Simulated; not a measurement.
Take KMgF₃ in the cubic perovskite structure (space group Pm-3m, No. 221; a = 4.054 Å) as the base. Axes: x, y, z lie along the cube axes.

Method: Kohn–Sham DFT with the PBE functional, run with PAW and 420 eV plane waves, no spin-orbit coupling.

One thing is altered: a pure shear with ε_xy = ε_yx = 0.0100; the atoms relax in the strained cell.

Q: Predict the stress tensor and what it implies for the stiffness.

A: Stress of the strained cell less that of the base (GPa, compression positive):
```
   0.02   -0.88    0.00
  -0.88    0.02    0.00
   0.00    0.00    0.01
```

Then −Δσ/γ with γ = 2ε = 0.0200 gives relaxed-ion elastic constants: C66 ≈ 44 GPa.

No phonon test of stability was made.
